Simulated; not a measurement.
Electronic density of states of amorphous Ge18O36, density 4.08 g/cm³, on a 2×2×2 Γ-centred mesh with a Gaussian width of 0.1 eV; energies count from the Fermi level, whose place inside the gap is arbitrary. Cell and mesh are small, so fine structure isn't converged. The numbers are results of PBE, scalar-relativistic without spin-orbit coupling (plane waves to 420 eV, PAW), not measurements. Sampling: a 2×2×2 Γ-centred mesh; Fermi-Dirac width 0.02 eV; no spin polarisation. At PBE the levels at the filled edge of the gap are localised (band-tail or defect states).

Preparation: random packing, a CHGNet melt and quench, and a DFT relaxation. O atoms were pushed apart under 1.9 Å during the dynamics, to hinder bonds among them. The hot cell started wider than the set density and was brought back towards it in steps. It is the lowest in DFT energy of 2 quenches. It is a model cell: composition and starting density were chosen by hand, and all elements were melted together. No dispersion term was used. Its density started from a set value of 4.08 and ended at 4.08 g/cm³. The quench (nominally 84 K/ps over its main leg) was far faster than any real one, so the model tends to hold more defects than a real film. Values belong to this one cell and scatter from quench to quench. The volume was held where the preparation left it and the shape relaxed, at a PBE pressure of 2.4 GPa. Stress components on the final sampling reach 2.4 GPa.

(E - EF (eV), states/(eV atom)): (-12.00, 0.00); (-11.90, 0.00); (-11.80, 0.00); (-11.70, 0.00); (-11.60, 0.00); (-11.50, 0.00); (-11.40, 0.00); (-11.30, 0.00); (-11.20, 0.00); (-11.10, 0.00); (-11.00, 0.00); (-10.90, 0.00); (-10.80, 0.00); (-10.70, 0.00); (-10.60, 0.00); (-10.50, 0.01); (-10.40, 0.04); (-10.30, 0.08); (-10.20, 0.16); (-10.10, 0.23); (-10.00, 0.20); (-9.90, 0.17); (-9.80, 0.16); (-9.70, 0.21); (-9.60, 0.21); (-9.50, 0.18); (-9.40, 0.19); (-9.30, 0.24); (-9.20, 0.20); (-9.10, 0.15); (-9.00, 0.15); (-8.90, 0.21); (-8.80, 0.21); (-8.70, 0.18); (-8.60, 0.20); (-8.50, 0.18); (-8.40, 0.19); (-8.30, 0.18); (-8.20, 0.13); (-8.10, 0.13); (-8.00, 0.18); (-7.90, 0.21); (-7.80, 0.18); (-7.70, 0.15); (-7.60, 0.18); (-7.50, 0.18); (-7.40, 0.10); (-7.30, 0.07); (-7.20, 0.11); (-7.10, 0.14); (-7.00, 0.18); (-6.90, 0.19); (-6.80, 0.14); (-6.70, 0.12); (-6.60, 0.11); (-6.50, 0.12); (-6.40, 0.29); (-6.30, 0.47); (-6.20, 0.54); (-6.10, 0.61); (-6.00, 0.63); (-5.90, 0.63); (-5.80, 0.57); (-5.70, 0.47); (-5.60, 0.48); (-5.50, 0.51); (-5.40, 0.48); (-5.30, 0.45); (-5.20, 0.42); (-5.10, 0.36); (-5.00, 0.35); (-4.90, 0.29); (-4.80, 0.20); (-4.70, 0.21); (-4.60, 0.32); (-4.50, 0.37); (-4.40, 0.42); (-4.30, 0.46); (-4.20, 0.55); (-4.10, 0.51); (-4.00, 0.41); (-3.90, 0.49); (-3.80, 0.56); (-3.70, 0.66); (-3.60, 0.72); (-3.50, 0.71); (-3.40, 0.71); (-3.30, 0.73); (-3.20, 0.66); (-3.10, 0.66); (-3.00, 0.76); (-2.90, 0.86); (-2.80, 0.97); (-2.70, 1.06); (-2.60, 1.01); (-2.50, 1.01); (-2.40, 1.10); (-2.30, 1.17); (-2.20, 1.21); (-2.10, 1.28); (-2.00, 1.26); (-1.90, 1.27); (-1.80, 1.22); (-1.70, 0.94); (-1.60, 0.57); (-1.50, 0.41); (-1.40, 0.33); (-1.30, 0.10); (-1.20, 0.01); (-1.10, 0.00); (-1.00, 0.00); (-0.90, 0.00); (-0.80, 0.00); (-0.70, 0.00); (-0.60, 0.00); (-0.50, 0.00); (-0.40, 0.00); (-0.30, 0.00); (-0.20, 0.00); (-0.10, 0.00); (0.00, 0.00); (0.10, 0.00); (0.20, 0.00); (0.30, 0.00); (0.40, 0.00); (0.50, 0.00); (0.60, 0.00); (0.70, 0.00); (0.80, 0.00); (0.90, 0.00); (1.00, 0.00); (1.10, 0.00); (1.20, 0.00); (1.30, 0.02); (1.40, 0.02); (1.50, 0.00); (1.60, 0.00); (1.70, 0.00); (1.80, 0.00); (1.90, 0.00); (2.00, 0.03); (2.10, 0.06); (2.20, 0.08); (2.30, 0.07); (2.40, 0.06); (2.50, 0.09); (2.60, 0.11); (2.70, 0.10); (2.80, 0.13); (2.90, 0.12); (3.00, 0.09); (3.10, 0.12); (3.20, 0.13); (3.30, 0.16); (3.40, 0.18); (3.50, 0.19); (3.60, 0.17); (3.70, 0.18); (3.80, 0.18); (3.90, 0.17); (4.00, 0.20); (4.10, 0.24); (4.20, 0.23); (4.30, 0.19); (4.40, 0.21); (4.50, 0.24); (4.60, 0.23); (4.70, 0.22); (4.80, 0.22); (4.90, 0.18); (5.00, 0.22); (5.10, 0.20); (5.20, 0.16); (5.30, 0.17); (5.40, 0.20); (5.50, 0.19); (5.60, 0.22); (5.70, 0.22); (5.80, 0.19); (5.90, 0.17); (6.00, 0.18); (6.10, 0.25); (6.20, 0.28); (6.30, 0.32); (6.40, 0.32); (6.50, 0.25); (6.60, 0.32); (6.70, 0.44); (6.80, 0.42); (6.90, 0.47); (7.00, 0.48); (7.10, 0.46); (7.20, 0.49); (7.30, 0.46); (7.40, 0.47); (7.50, 0.50)

The level gap on this mesh is 2.72 eV; the broadening fills part of it in the curve.
